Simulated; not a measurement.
Start from Li in the bcc (W type) structure (space group Im-3m, No. 229; a = 3.477 Å).

The other end (x = 1) is Rb in the bcc (W type) structure (space group Im-3m, No. 229): 94.66 Å³/atom, gap zero.

Computed with r2SCAN/PAW, no spin-orbit coupling.

Base values:

| Item | Result |
|---|---|
| Shortest interatomic distance | 3.012 Å |

One thing is altered: a fraction x = 0.25 of the Li sites is given to Rb, ordered in a cell of 4 atoms (starting symmetry P2/m) and fully relaxed.

Tabulated Pauling electronegativity and covalent radius: Li 0.98, 1.28 Å; Rb 0.82, 2.20 Å.

Starting cell:

```
RbLi3
1.0
   -2.14424     2.14424     2.14424
    4.28848     4.28848     0.00000
   -2.14424     2.14424    -6.43272
Li Rb
3 1
Direct
  0.00000   0.00000   0.00000
  0.50000   0.00000   0.50000
  0.25000   0.50000   0.75000
  0.75000   0.50000   0.25000
```

Task: What does the calculation give for the mixing energy, deviation of the volume from the linear and shortest interatomic distance after the change?

Result: The mixing energy is +0.13 eV/atom (to 0.01 eV only: unlike meshes or grids); the deviation of the volume from the linear (Vegard-type) interpolation amounts to -9.7 %; the shortest interatomic distance shrinks by 0.087 Å to 2.925 Å.

Each cell is one ordered arrangement of few atoms, which overstates ordering effects compared with a random alloy. Stability against distortions was not tested. Under x(Rb) = 0.25, 4 atoms, P2/m the cell changed shape so far that it is another structure.
